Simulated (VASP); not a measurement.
**BN: energy against strain**

BN (zinc blende, F-43m, 5.896 Å³/atom and stress up to 0.06 GPa in the relaxed cell, cube axes along x, y and z) under an equal strain ε along x and y, with z held. r2SCAN in VASP (plane waves, PAW), 600 eV, 14×14×14 Γ-centred mesh, Gaussian smearing 0.05 eV; ions are relaxed, or left where forces stay under 0.02 eV/Å, within the symmetry of each cell.

Here s stands for strain and y for E less E0.

| strain (%) | E less E0 (meV/atom) |
|---|---|
| -3.00 | ? |
| -1.50 | 8.94 |
| -1.00 | 4.02 |
| -0.50 | 1.06 |
| 0.00 | 0.00 |
| 0.50 | 0.77 |
| 1.00 | 3.32 |
| 1.50 | 7.61 |

Question: Using a parabola, estimate the missing y at s = -3.00 from the other rows, showing the fit.

Answer: Least squares gives y = -0.005 - 0.4057·s + 3.6790·s². Residuals (row less fit): 0.059, -0.060, -0.058, 0.005, 0.058, 0.052, -0.054; standard error 0.070 (degrees of freedom: 4). Twice the quadratic coefficient over the volume, 2 × 3.6790 meV × 10⁴ × 0.1602 / 5.896 Å³, is the elastic constants 2(C11 + C12) = 1999 ± 16 GPa (± standard error of the fit, which holds the terms cut off). At the withheld row, y = -0.005 - 0.4057 × (-3.0) + 3.6790 × (-3.0)² = 34.323 meV/atom. The calculation gives 36.02 meV/atom, 1.697 meV/atom above the prediction (4.7 % of the range of y in the table). The row lies outside the fitted rows, so this is an extrapolation. From the scatter of the fitted rows alone, a prediction at this place has a standard error of 0.266 meV/atom, so the miss is 6.4 times that.

A polynomial of degree 3 through the 12 other runs of the series gives 35.98 there, so most of the miss is curvature that the fit leaves out. Rows are the converged runs of the series near zero and its far end; series whose fitted rows scatter by over a few per cent of the range, as at a crossing or softening among them, aren't shown in this form, nor equations of state whose B0' disagrees with the runs' pressures. Most that stay on the fit to the last digits aren't either.
